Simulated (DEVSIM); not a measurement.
System: Cr/ZrO2/p-GaSb capacitor, at 300 K.

Layer 1 from the left is ZrO2, thickness (nm) 23.0. Layer 2 from the left is GaSb, thickness (nm) 17000, Na (cm⁻³) 1.2e15.

Metal gate on the left, work function 4.5 eV. Fixed charge at the semiconductor interface -2.7e10 cm⁻² (in units of +e); interface traps 1e10 cm⁻² eV⁻¹, uniform in energy, neutral level at 0.5 of the gap above the valence band.

This is a model device: material constants are rounded textbook-type values typed into the input, and sizes, dopings and lifetimes were drawn at random. Values at 300 K.

ZrO2: gap (eV) 5.7, affinity (eV) 2.6, permittivity 25. GaSb: gap (eV) 0.726, affinity (eV) 4.06, permittivity 15.7, Nc (cm⁻³) 2.1e17, Nv (cm⁻³) 1.8e19.

Model (solved in DEVSIM): 1D Poisson equation in equilibrium, Boltzmann statistics, complete ionisation; no quantum confinement or tunnelling. Metal contacts follow the ideal Schottky-Mott rule: no Fermi-level pinning, no interface dipoles.

**Question.** What does the simulation give for the threshold voltage (band bending 2φF), the minimum of the low-frequency capacitance?

**Answer.** threshold voltage (band bending 2φF) 0.33 V; minimum of the low-frequency capacitance 0.0256 μF/cm².
